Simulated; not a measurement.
Worked example: self-consistent single point of CsSiI₃ (R3m, 5 atoms in the cell) in the unnamed code

Computed with LDA (PW92), PAW files made with PBE (plane waves; the unnamed code).

This input was run:

Unnamed-code input:
```yaml
crystal:
  lattice:
    - [4.242305, 2.449296, 3.691170]
    - [-4.242305, 2.449296, 3.691170]
    - [0.000000, -4.898592, 3.691170]
  atoms:
    - { symbol: Cs, position: [0.001010, 0.001010, 0.001010] }
    - { symbol: Si, position: [0.462660, 0.462660, 0.462660] }
    - { symbol: I, position: [0.501875, 0.501875, 0.029390] }
    - { symbol: I, position: [0.029390, 0.501875, 0.501875] }
    - { symbol: I, position: [0.501875, 0.029390, 0.501875] }
basis:
  ecutwfc: 420.0
kpoints:
  mp_grid:
    grid: [4, 4, 4]
hamiltonian:
  xc: lda
  pseudopotentials:
    paw: { folder: ./paw }
    kind: paw
scf:
  occupations:
    method: fermi_dirac
    width: 0.05
output:
  forces: true
  eigenvalues: true
  stress: true
```

Log, with long lists cut:

```
WARN dft: RAYON_NUM_THREADS=1 ignored (pool sized by the plan → 1); use --threads N
Pseudopotentials: kind: paw
Pseudopotential: Cs, paw, valence charge 9
Pseudopotential: Si, paw, valence charge 4
Pseudopotential: I, paw, valence charge 17
Crystal: 5 atoms, lattice volume = 230.122 Å³
Basis set: ecut = 420 eV, 4495 PW (Γ)
Bands: 39, of which v1, the nominal top of the filled ones, is band 32 counted from 1 (31 counted from 0)
Symmetry: 6 space group operations
Space group: R3m (ITA 160), of the structure as read, at distance tolerance 6.1e-5 Å
k-points: 13 of 64 (time reversal used)
PAW frozen core: Cs, regenerated for the run's functional, and the local potential with it
PAW frozen core: Si, regenerated for the run's functional, and the local potential with it
PAW frozen core: I, regenerated for the run's functional, and the local potential with it
Initial density: superposition of atomic densities (chi_scale 0.1, normalization cell, long waves kept (reshape's long-wave potential 0.00 eV rms))
Initial wavefunctions: pseudopotential atomic-orbital guess
Eigensolver: davidson
Functional: x = slater, c = lda
SCF iter   1: F=—  HF=-28186.108017 eV  |F-HF|=—  |Δ(HF+E_count)|=         —  Δρ=2.34e-2  dr2=2.95e0  ethr=3.10e-3  ⟨swp⟩=9.8  Hψ=2550  notcnv=0
all-band conjugate gradients solve this SCF's bands
preconditioner: auto → Resta (q_TF=auto, 2.204 Å⁻¹)
SCF iter   2: F=—  HF=-28185.102159 eV  |F-HF|=—  |Δ(HF+E_count)|=    1.01e0  Δρ=1.01e-2  dr2=7.09e-1  ethr=3.10e-3  ⟨swp⟩=3.9  Hψ=958  notcnv=0  defer=15
SCF iter   3: F=—  HF=-28184.775379 eV  |F-HF|=—  |Δ(HF+E_count)|=   3.27e-1  Δρ=2.75e-3  dr2=6.31e-2  ethr=1.11e-3  ⟨swp⟩=4.5  Hψ=1045  notcnv=0  defer=15
SCF iter   4: F=—  HF=-28184.745727 eV  |F-HF|=—  |Δ(HF+E_count)|=   2.97e-2  Δρ=1.29e-3  dr2=5.96e-3  ethr=9.87e-5  ⟨swp⟩=5.0  Hψ=1151  notcnv=0  defer=15
SCF iter   5: F=—  HF=-28184.743860 eV  |F-HF|=—  |Δ(HF+E_count)|=   1.87e-3  Δρ=2.69e-4  dr2=2.64e-4  ethr=9.32e-6  ⟨swp⟩=2.0  Hψ=961  notcnv=0  defer=15
SCF iter   6: F=—  HF=-28184.743946 eV  |F-HF|=—  |Δ(HF+E_count)|=   8.61e-5  Δρ=4.93e-5  dr2=8.01e-6  ethr=4.12e-7  ⟨swp⟩=2.2  Hψ=638  notcnv=0  defer=15
SCF iter   7: F=—  HF=-28184.743922 eV  |F-HF|=—  |Δ(HF+E_count)|=   2.39e-5  Δρ=1.03e-5  dr2=2.56e-7  ethr=1.25e-8  ⟨swp⟩=2.0  Hψ=706  notcnv=0  defer=15
SCF iter   8: F=-28184.743923 eV  HF=-28184.743923 eV  |F-HF|=5.68e-10  |Δ(HF+E_count)|=   1.40e-7  Δρ=1.82e-6  dr2=1.42e-8  ethr=1.56e-10  ⟨swp⟩=16.6  Hψ=2961  notcnv=0
SCF 1 converged in 8 iterations: F = -28184.743923 eV  dr2 = 1.42e-8
SCF converged after 8 iterations
Free energy (F): -28184.743923 eV
Harris-Foulkes:  -28184.743923 eV  (|F-HF|=5.68e-10)
Internal energy: -28184.743907 eV  (E = F + TS)
E sigma→0 (E₀):  -28184.743915 eV
Entropy (-TS):   -0.000015 eV (-0.003 meV/atom)
Fermi energy:    4.765891 eV
--- Per-component energies (eV) ---
  E_band       = -1305.512148
  E_kinetic    = 659.003637
  E_local      = -7838.991154  (includes V_loc(G=0)·N_el)
  E_nonlocal   = 412.831661
  E_hartree    = 3491.898454
  E_xc         = -554.384710
  E_vxc        = -516.767389  (∫ρ·V_xc dr)
  E_paw        = -19261.669647  (= ΣΔE_a)
  E_vpaw       = -1005.373587  (= ΣTr[D̂ρ^β])
  E_aug_tail   = -0.007290  (compensation charges beyond the density's cutoff)
  E_ewald      = -5096.123321
  E_core_change = 2.698462  (= ΣΔE_core)
  E_smearing   = -0.000015  (= −TS)
  E_closure    = 0.000000  (closes the sum)
  Σ components = -28184.743923   (vs F -28184.743923, Δ=0.00e0)
--- Forces (eV/Å), atoms counted from 1 ---
  atom   1  Cs    -0.00000000     0.00000000     0.00097773
  atom   2  Si     0.00000000    -0.00000000     0.01748327
  atom   3  I     -0.00000000    -0.00070674    -0.00618451
  atom   4  I      0.00061206     0.00035337    -0.00618451
  atom   5  I     -0.00061206     0.00035337    -0.00618451
  max |Σ_I F_I| component: 9.25e-5 eV/Å
--- Stress (GPa, compression-positive) ---
       -1.809960       0.000000      -0.000000
        0.000000      -1.809960       0.000000
       -0.000000       0.000000      -1.730612
  P = ⅓ Tr σ = -1.7835 GPa (-17.835 kbar)
  The stress holds the Pulay correction. Without it, at fixed plane waves, as pw.x and ABINIT print it: P = -1.7981 GPa
--- Band table (eV; the first three rows and the last of 13) ---
  k-point 0: bands = ["-40.6800", "-40.6794", "-40.6794", "-40.6369", "-40.6369", "-40.6361", "-40.6351", "-40.6343", "-40.6343", "-40.5190", "-40.5189", "-40.5189", "-40.5184", "-40.5184", "-40.5180", "-17.6906", "-9.0252", "-8.2272", "-8.2272", [...]
  k-point 1: bands = ["-40.6799", "-40.6794", "-40.6794", "-40.6369", "-40.6369", "-40.6362", "-40.6350", "-40.6344", "-40.6343", "-40.5190", "-40.5189", "-40.5189", "-40.5184", "-40.5183", "-40.5180", "-17.6904", "-8.9659", "-8.2992", "-8.2256", [...]
  k-point 2: bands = ["-40.6799", "-40.6794", "-40.6794", "-40.6369", "-40.6368", "-40.6362", "-40.6349", "-40.6345", "-40.6343", "-40.5190", "-40.5189", "-40.5189", "-40.5184", "-40.5183", "-40.5181", "-17.6901", "-8.8905", "-8.3872", "-8.2239", [...]
  k-point 12: bands = ["-40.6799", "-40.6794", "-40.6794", "-40.6368", "-40.6368", "-40.6362", "-40.6348", "-40.6345", "-40.6345", "-40.5191", "-40.5189", "-40.5189", "-40.5183", "-40.5183", "-40.5182", "-17.6892", "-8.6988", "-8.3684", "-8.3684", [...]
```

The run converged in 8 iterations.

The starting cell comes from a database of computed structures (which also holds hypothetical and non-ambient phases and stackings), without a prior relaxation at this level. Spin-orbit coupling is off. The unnamed code's pressure includes its estimate of the finite-basis (Pulay) stress.
